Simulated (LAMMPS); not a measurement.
LAMMPS 22 Jul 2025, classical MD, Tersoff (Ge.tersoff): Ge, 2744 atoms.

* **task**: MD, nve
* **potential**: Tersoff, Ge.tersoff
* **copies of the repeat unit**: 7×7×7
* **shape (slab and sphere leave vacuum in the box)**: bulk
* **steps**: 2000
* **timestep**: 1 fs
* **thermo**: 50
* **newton**: on (default)
* **atom_modify sort (bins of 2 Å where set)**: 1000 (default)
* **comm_style**: brick (default)
* **box**: 39.6 × 39.6 × 39.6 Å
* **start**: generated diamond lattice, warmed in an untimed run

All runs start from one configuration, warmed at this fixed volume for 1000 steps under a thermostat at 900 K. The run at a skin of 2 Å has a mean temperature of 899 K and a mean pressure of -2.5 GPa. Ge.tersoff was fitted to germanene, the single sheet, so its pressure and motion in bulk germanium are those of the model only.

One run each, on a shared machine, so no times are given.

With neigh_modify every 1 delay 0 check yes, skins of 0.1, 0.3, 0.5, 1, 1.5, 2, 3 Å were run. Further schedules:
- skin 1 Å, every 10 delay 0 check yes
- skin 0.3 Å, every 10 delay 0 check yes
- skin 1 Å, every 1 delay 10 check yes
- skin 0.3 Å, every 100 delay 0 check no
- skin 0.3 Å, every 1 delay 10 check yes
- skin 2 Å, every 1 delay 10 check yes
- skin 1 Å, every 20 delay 0 check no

A schedule rebuilds too seldom if it shows a dangerous build, rebuilds less often than the check at every step does at that skin, or fails.

### Question
Name the settings that rebuild less often than the motion of the atoms asks.

### Answer
With the check at every step the rebuilds are 501 at 0.1 Å, 177 at 0.3 Å, 106 at 0.5 Å, 48 at 1 Å, 23 at 1.5 Å, 0 at 2 Å, 0 at 3 Å. Too seldom: skin 1 Å, every 10 delay 0 check yes (45 rebuilds against 48, with no dangerous build); skin 0.3 Å, every 10 delay 0 check yes; skin 0.3 Å, every 100 delay 0 check no; skin 0.3 Å, every 1 delay 10 check yes.

| setting | rebuilds | dangerous builds | list entries an atom | change of the total energy (meV/atom) |
|---|---|---|---|---|
| skin 0.1 Å, every 1 delay 0 check yes | 501 | — | 4.00 | +0.0014 |
| skin 0.3 Å, every 1 delay 0 check yes | 177 | — | 4.00 | +0.0014 |
| skin 0.5 Å, every 1 delay 0 check yes | 106 | — | 4.01 | +0.0014 |
| skin 1 Å, every 1 delay 0 check yes | 48 | — | 13.1 | +0.0014 |
| skin 1.5 Å, every 1 delay 0 check yes | 23 | — | 19.2 | +0.0014 |
| skin 2 Å, every 1 delay 0 check yes | 0 | — | 28.0 | +0.0014 |
| skin 3 Å, every 1 delay 0 check yes | 0 | — | 37.8 | +0.0014 |
| skin 1 Å, every 10 delay 0 check yes | 45 | 0 | 13.0 | +0.0014 |
| skin 0.3 Å, every 10 delay 0 check yes | 110 | 21 | 4.00 | +0.0014 |
| skin 1 Å, every 1 delay 10 check yes | 48 | 0 | 13.1 | +0.0014 |
| skin 0.3 Å, every 100 delay 0 check no | 20 | not counted | 4.00 | +0.0014 |
| skin 0.3 Å, every 1 delay 10 check yes | 176 | 25 | 4.00 | +0.0014 |
| skin 2 Å, every 1 delay 10 check yes | 0 | 0 | 28.0 | +0.0014 |
| skin 1 Å, every 20 delay 0 check no | 100 | not counted | 13.0 | +0.0014 |

Where the energy changes as in the checked runs, the late rebuilds cost nothing that shows in this run. List entries are as LAMMPS prints them (Ave neighs/atom).
